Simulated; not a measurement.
Start of a relaxation of tetragonal BaTiO3 (1 0 1) on silicon (0 0 1) (film strained to the substrate, faces as cut), prepared with a machine-learned potential:

```
CELL_PARAMETERS angstrom
     11.60362     0.00000    -0.02030
      0.00000     3.86787    -0.11776
      1.88236     0.06249    29.39193
ATOMIC_POSITIONS crystal
  Si 0.64898 0.94358 0.09030
  Si 0.32345 0.90392 0.08128
  Si 0.98693 0.92114 0.08530
  Si 0.50589 0.82733 0.04071
  Si 0.15920 0.83990 0.03947
  Si 0.81724 0.81155 0.04776
  Si 0.80509 0.45466 0.18015
  Si 0.46710 0.45182 0.17941
  Si 0.13853 0.44710 0.17813
  Si 0.64364 0.45432 0.13538
  Si 0.31183 0.42493 0.12984
  Si 0.97813 0.43619 0.13212
  Si 0.62132 0.97752 0.27224
  Si 0.28912 0.97459 0.27179
  Si 0.95565 0.97606 0.27178
  Si 0.46184 0.96282 0.22550
  Si 0.13026 0.95963 0.22483
  Si 0.79631 0.96524 0.22601
  Si 0.77151 0.50604 0.36553
  Si 0.44197 0.50586 0.36631
  Si 0.10821 0.49958 0.36306
  Si 0.61374 0.48984 0.31881
  Si 0.28360 0.48604 0.31822
  Si 0.94649 0.48763 0.31819
  Si 0.59145 0.05677 0.46393
  Si 0.25790 0.02503 0.45600
  Si 0.92712 0.02880 0.45366
  Si 0.43647 0.01934 0.41332
  Si 0.10140 0.01050 0.40865
  Si 0.76082 0.01905 0.41222
  Si 0.77367 0.62633 0.55133
  Si 0.38803 0.55173 0.55309
  Si 0.07291 0.59336 0.54804
  Si 0.58521 0.57762 0.51232
  Si 0.24595 0.53572 0.50160
  Si 0.92477 0.53993 0.49829
  Ba 0.18766 0.21346 0.64557
  Ba 0.68070 0.21981 0.65100
  Ti 0.43793 0.72422 0.65372
  Ti 0.92986 0.73402 0.64946
  O  0.80805 0.70387 0.60528
  O  0.33337 0.70900 0.60354
  O  0.56418 0.71518 0.61915
  O  0.05625 0.69841 0.60407
  O  0.41712 0.22596 0.66452
  O  0.92378 0.21480 0.65775
  Ba 0.90379 0.24727 0.75292
  Ba 0.40186 0.24796 0.75575
  Ti 0.15094 0.74427 0.74916
  Ti 0.65633 0.74688 0.75227
  O  0.53806 0.73875 0.71387
  O  0.04047 0.73233 0.70586
  O  0.27687 0.73702 0.71061
  O  0.78085 0.73572 0.70957
  O  0.14685 0.24839 0.76135
  O  0.65450 0.24942 0.76308
  Ba 0.63528 0.27135 0.85629
  Ba 0.13535 0.27074 0.85443
  Ti 0.88630 0.77011 0.85246
  Ti 0.38490 0.77121 0.85459
  O  0.27283 0.76107 0.81214
  O  0.77206 0.76091 0.81105
  O  0.01046 0.76043 0.81001
  O  0.51205 0.76190 0.81354
  O  0.88281 0.27238 0.86191
  O  0.38264 0.27332 0.86456
  Ba 0.36572 0.29921 0.96209
  Ba 0.86897 0.29233 0.95611
  Ti 0.61740 0.79352 0.95415
  Ti 0.11828 0.79344 0.95184
  O  0.00159 0.78391 0.91041
  O  0.50219 0.78499 0.91481
  O  0.74645 0.78442 0.91316
  O  0.24863 0.78496 0.91397
  O  0.62466 0.29648 0.96495
  O  0.10727 0.29613 0.96047
```

Level of theory: PBE (plane waves to 420 eV, PAW). No spin–orbit coupling; the runs are not spin-polarised. Its k-point mesh 2×6×1, Fermi–Dirac width 0.05 eV.

Held fixed: cell quantities a, b, gamma; free forces relaxed under 0.04 eV/Å.

Task: What does it relax into, and how much energy is released?

Result: The energy falls by 1.209 eV, and the end has space group P1.

```
CELL_PARAMETERS angstrom
     11.60360     0.00197     0.03135
      0.00003     3.86562    -0.17701
      2.01318    -0.38817    29.37884
ATOMIC_POSITIONS crystal
  Si 0.66132 0.88744 0.08852
  Si 0.32785 0.88595 0.08505
  Si 0.99443 0.88736 0.08851
  Si 0.50649 0.86499 0.04082
  Si 0.16621 0.86478 0.04021
  Si 0.83582 0.86557 0.04326
  Si 0.81053 0.42923 0.18113
  Si 0.47570 0.42936 0.18086
  Si 0.14580 0.42966 0.18188
  Si 0.65107 0.40847 0.13522
  Si 0.31871 0.40768 0.13332
  Si 0.98755 0.40850 0.13553
  Si 0.62621 0.97099 0.27400
  Si 0.29609 0.97192 0.27493
  Si 0.95907 0.97148 0.27416
  Si 0.46819 0.95027 0.22729
  Si 0.13687 0.95073 0.22868
  Si 0.80151 0.95010 0.22755
  Si 0.77349 0.51412 0.36800
  Si 0.44644 0.51362 0.36934
  Si 0.11099 0.51348 0.36492
  Si 0.61767 0.49193 0.32063
  Si 0.28926 0.49288 0.32139
  Si 0.94916 0.49247 0.32073
  Si 0.59340 0.05628 0.46756
  Si 0.25778 0.04772 0.45830
  Si 0.92875 0.05088 0.45638
  Si 0.43955 0.03506 0.41658
  Si 0.10307 0.03442 0.41053
  Si 0.76251 0.03564 0.41498
  Si 0.76345 0.66087 0.55293
  Si 0.39708 0.64254 0.55246
  Si 0.07422 0.67387 0.54810
  Si 0.58653 0.57840 0.51774
  Si 0.24843 0.56789 0.50520
  Si 0.92227 0.57197 0.50257
  Ba 0.18844 0.18706 0.64571
  Ba 0.67831 0.18942 0.65156
  Ti 0.44137 0.69157 0.65672
  Ti 0.92767 0.68821 0.65275
  O  0.80535 0.66575 0.60609
  O  0.33538 0.66601 0.60545
  O  0.56202 0.67590 0.61859
  O  0.05666 0.66491 0.60515
  O  0.42067 0.19477 0.66501
  O  0.92053 0.18967 0.65784
  Ba 0.90467 0.23363 0.75290
  Ba 0.40278 0.23540 0.75612
  Ti 0.15234 0.73151 0.74765
  Ti 0.66087 0.73308 0.75115
  O  0.53837 0.71577 0.71255
  O  0.03985 0.71035 0.70281
  O  0.27684 0.71376 0.70760
  O  0.78418 0.71277 0.70687
  O  0.14518 0.23574 0.75728
  O  0.65237 0.23658 0.75921
  Ba 0.63045 0.27920 0.85373
  Ba 0.12907 0.27841 0.85201
  Ti 0.88183 0.77734 0.84951
  Ti 0.37804 0.77872 0.85267
  O  0.26677 0.75941 0.80960
  O  0.76612 0.75809 0.80676
  O  0.00695 0.75825 0.80707
  O  0.50673 0.76090 0.81289
  O  0.87576 0.28051 0.85639
  O  0.37361 0.28323 0.86244
  Ba 0.35495 0.32851 0.96277
  Ba 0.85718 0.32279 0.94982
  Ti 0.60509 0.82229 0.94947
  Ti 0.10954 0.82153 0.94799
  O  0.99166 0.80320 0.90632
  O  0.48653 0.80636 0.91355
  O  0.73758 0.80414 0.90851
  O  0.24107 0.80586 0.91251
  O  0.61312 0.32632 0.95782
  O  0.09765 0.32555 0.95595
```
